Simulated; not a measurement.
A calculation on HgTe (P3₁21, No. 152, 6 atoms in the cell; start mp-358; a measured phase of this formula has another space group) returned lattice constant a 4.679 Å, lattice parameter c 10.386 Å, cohesive energy 1.53 eV/atom.

Problem. Which level of theory produced these numbers?
A. PBE
B. LDA
C. PBEsol
D. r²SCAN

Solution. D, r²SCAN

The others give: PBE 4.745 Å, 10.403 Å, 1.41 eV/atom; LDA 4.438 Å, 10.064 Å, 2.23 eV/atom; PBEsol 4.513 Å, 10.155 Å, 1.80 eV/atom.

Unless a cell is named, each level is at its own relaxed cell (LDA 28.60, PBE 33.80, PBEsol 29.86, r²SCAN 32.81 Å³/atom).

Caveats: the relaxation could not lower the start's symmetry, so the cell can be a saddle point above a distorted one (PBE, LDA, PBEsol, r²SCAN). The program's density-functional and Hartree–Fock values are scalar-relativistic unless marked +SOC, with PAW data made under PBE.

A start named mp-… is a Materials Project structure, which need not be a measured phase.
